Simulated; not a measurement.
Structures of equal composition on the (000-1) surface of wurtzite AlN (N plane on top): 2x2 O adatom at H3; 2x2 O adatom at T4. The slabs share one bottom face, and each structure is named by its start. These are constructed structures in small cells; real faces may alloy, dewet or reconstruct in larger ones, and not all known structures of the face are among them. Slabs of about 13 Å with all that they carry, Fermi-Dirac smearing of 0.025 eV. Bottom of the slabs: H caps. Relaxed from the named starts with such symmetry as they have, on meshes of like density; energies extrapolated to zero smearing; no spin-orbit coupling, no U. Spin-polarised runs, if any, are marked in brackets, and their order is one that fits the cell; the others ran without spin. Where a second, spin-polarised start was run, the lower counts.

Host crystal: wurtzite AlN, with a band gap (PBE, scalar-relativistic without spin-orbit coupling).

Method: r2SCAN, at the PBE geometry (plane waves to 500 eV, PAW).

### Question
Order them by energy per 1x1 cell (lowest first) at the level r2SCAN, at the PBE geometry.

### Answer
2x2 O adatom at H3 (0.000 eV [spin, 3.0 μB a 2x2 cell], no gap over 0.04 eV on the mesh), 2x2 O adatom at T4 (0.318 eV [spin, 0.8 μB a 2x2 cell], no gap over 0.04 eV on the mesh)
